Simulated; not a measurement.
**BP-ML: number of layers**

In-plane lattice of the free monolayer (BP-ML is planar boron phosphide; facing B atop P and P atop B, held by symmetry; BP-ML a predicted or substrate-bound sheet, here free).

All values below come from PBE+D3(BJ) (plane waves to 420 eV, PAW). Spin–orbit coupling is left out; PBE gaps are too small against experiment. A dipole correction is on.

```tsv
layers	registry	mean spacing (Å)	PBE gap (eV)	lowest direct gap (eV)	valence edge under vacuum (eV)
3	antiparallel, no shift	3.88	0.86	0.86	5.16
4	antiparallel, no shift	3.86	0.80	0.89	5.15
6	antiparallel, no shift	3.85	0.69	0.84	(withheld)
```

**Question.** What belongs in the gaps?

**Answer.** 
- 6, valence edge under vacuum (eV): 5.12
